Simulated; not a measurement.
YN under load (space group I4/mmm), r2SCAN, rigid bands. Condition of this run: biaxial stress in (001) of 3 GPa (compression positive) (the target of the relaxation). Band gap 0.49 eV, N_c = 9.51e18 cm⁻³ and N_v = 2.62e19 cm⁻³ at 300 K, conductivity masses along x (a = (0.00, 2.41, 2.44) Å; b = (2.41, 0.00, 2.44) Å; c = (2.41, 2.41, 0.00) Å) of 0.243 mₑ (electrons) and 0.385 mₑ (holes). Take k_BT = 0.02585 eV.

Q: Find the intrinsic carrier density and the intrinsic Fermi level.

A: n_i = √(N_c N_v) exp(−E_g/2k_BT) = 1.58e19 × exp(−9.48) = 1.2e15 cm⁻³. The level lies (k_BT/2) ln(N_v/N_c) = 13 meV from mid-gap (positive towards the conduction band). Each 0.1 eV added to the gap lowers n_i by a factor of 6.9.

Q: A film of it is 8 nm thick, with its normal along the direction named. Estimate the confinement energies in an infinite well.

A: ħ²π²/(2m t²) = 0.376 eV·nm²/(m/mₑ × t²) gives 24.2 meV for electrons and 15.3 meV for holes, so the gap would widen to about 0.53 eV. Finite barriers and nonparabolic bands lower this, and with several valleys or bands the heaviest mass along the normal sets the lowest level, not this average.

Q: What thermal injection velocity √(2k_BT/πm) limits a ballistic channel along the direction named?

A: 1.09e7 cm/s for electrons and 8.67e6 cm/s for holes, a ratio of √(m_h/m_e) = 1.26, for dilute carriers.

Rigid bands with the computed gap; masses take one relaxation time for all states. Spin-orbit coupling is left out; where it splits the top of the valence band, N_v and the p-type Seebeck coefficient come out somewhat high without it. Geometry: cell and atoms relaxed with PBEsol.
